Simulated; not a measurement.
**PBE against r2SCAN: KBr**

Consider KBr in the rock salt structure (space group Fm-3m, No. 225; a = 6.706 Å).

(Cell as relaxed with PBE.)

Levels (PAW): PBE (420 eV, spin-orbit coupling left out); r2SCAN (500 eV, spin-orbit coupling left out).

Each level relaxes its own structure.

```
quantity                     PBE       r2SCAN
-------------------  -----------  -----------
volume per atom         37.69 Å³     36.08 Å³
lattice parameter a     670.6 pm     660.9 pm
band gap                 4.31 eV      5.07 eV
gap character        direct at Γ  direct at Γ
electron mass            0.39 mₑ      0.39 mₑ
```

PBE's volume per atom lies 1.61 Å³ above r2SCAN's (4.5 %); PBE's lattice parameter a lies 9.7 pm above r2SCAN's (1.5 %); PBE's band gap lies 0.755 eV below r2SCAN's; the two agree on the gap character and electron mass. Neither level is exact; r2SCAN is the comparison here, not a measurement.

Effective masses come from finite differences of ±0.01 Å⁻¹. Semilocal Kohn–Sham gaps tend to fall short of experiment. No phonon test of stability was made.
